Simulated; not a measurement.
GaN in the zinc blende type, held in plane at the (110) lattices named and relaxed along the normal at PBE; compressive side. Left out are strains over 5 %, unequal in-plane strains and gaps under 0.1 eV.

These are PBE (plane waves to 420 eV, PAW) values and carry that method's errors. Spin–orbit coupling is left out; PBE gaps are too small against experiment.

```csv
in-plane lattice of,in-plane strain (%),PBE gap (eV)
SiC,-3.710,1.63
AlN,-3.200,1.64
GaN -2 %,-2.000,1.62
SiC +2 %,-1.780,1.62
GaN -1 %,-1.000,1.59
BP,0,1.54
```

Question: Does y = a + b x describe these rows, with x the second column and y the third?

Answer: No, the rows bend. The gap rises from 1.54 eV at no strain to 1.59 eV at -1 % and 1.62 eV at -2 %, then levels off at 1.63 to 1.64 eV beyond -3 %. A straight line misses this flattening, which is larger than the rounding.
